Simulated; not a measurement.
Starting structure for the (100) surface of germanium, 1 pair of surface atoms bonded, Sb on one of 2 atoms under the surface, H on every dangling bond (bottom of the slab: built like the top, H on every dangling bond, free).

```xyz
24
Lattice="8.1459 0.0000 0.0000 0.0000 4.0729 0.0000 0.0000 0.0000 32.0000" Properties=species:S:1:pos:R:3 pbc="T T T"
Ge     2.8249     0.0000     9.5200
Ge     5.3209     0.0000     9.5200
Ge     2.0365     2.0365    10.9600
Ge     6.1094     2.0365    10.9600
Ge     4.0729     2.0365    12.4000
Ge     0.0000     2.0365    12.4000
Ge     4.0729     0.0000    13.8400
Ge     0.0000     0.0000    13.8400
Ge     6.1094     0.0000    15.2800
Ge     2.0365     0.0000    15.2800
Ge     6.1094     2.0365    16.7200
Ge     2.0365     2.0365    16.7200
Ge     0.0000     2.0365    18.1600
Ge     4.0729     2.0365    18.1600
Ge     0.0000     0.0000    19.6000
Ge     4.0729     0.0000    19.6000
Sb     2.0365     0.0000    21.0400
Ge     6.1094     0.0000    21.0400
Ge     2.8249     2.0365    22.4800
Ge     5.3209     2.0365    22.4800
H      2.3913     0.0000     8.0111
H      5.7546     0.0000     8.0111
H      2.3913     2.0365    23.9889
H      5.7546     2.0365    23.9889
```

Calculation: PBE (plane waves to 420 eV, PAW).

Slab: 24 atoms, 16.0 Å thick at the start with caps and adatoms; k 4x7x1, smearing 0.025 eV, dipole-corrected; 4 atoms held, the rest relaxed; start symmetry kept, larger cells not searched; spin-polarised, no spin-orbit, no U. Held atoms (counted from 1): 9, 10, 11, 12.

**Question.** Which atoms move most when this structure relaxes, how far, and what energy is gained?

**Answer.** the energy falls by 1.13 eV; the two H atoms on top end 0.6 Å apart in height. In PBE it is, or lies within 0.01 eV a 1x1 cell of, the lowest of the 2 structures of its composition computed so far; larger cells were not tried. Moves over a fifth of the largest (Å, atoms counted from 1):

```json
[
 {"atom": "H24", "Δx": "0.89", "Δy": "0.00", "Δz": "-0.29"},
 {"atom": "Ge19", "Δx": "0.64", "Δy": "0.00", "Δz": "0.32"},
 {"atom": "H23", "Δx": "0.61", "Δy": "0.00", "Δz": "0.30"},
 {"atom": "Ge20", "Δx": "0.57", "Δy": "0.00", "Δz": "-0.14"},
 {"atom": "Sb17", "Δx": "0.21", "Δy": "0.00", "Δz": "0.53"},
 {"atom": "H22", "Δx": "0.11", "Δy": "0.00", "Δz": "0.21"},
 {"atom": "H21", "Δx": "-0.10", "Δy": "0.00", "Δz": "0.20"}
]
```

Path of the relaxation:

```json
[
 {"step": "1", "E − E_final (eV)": "1.130", "largest force component (eV/Å)": "1.707"},
 {"step": "2", "E − E_final (eV)": "0.212", "largest force component (eV/Å)": "0.470"},
 {"step": "3", "E − E_final (eV)": "0.104", "largest force component (eV/Å)": "0.242"},
 {"step": "4", "E − E_final (eV)": "0.060", "largest force component (eV/Å)": "0.066"},
 {"step": "5", "E − E_final (eV)": "0.028", "largest force component (eV/Å)": "0.075"},
 {"step": "6", "E − E_final (eV)": "0.012", "largest force component (eV/Å)": "0.150"},
 {"step": "7", "E − E_final (eV)": "0.001", "largest force component (eV/Å)": "0.039"},
 {"step": "8", "E − E_final (eV)": "0.000", "largest force component (eV/Å)": "0.013"}
]
```
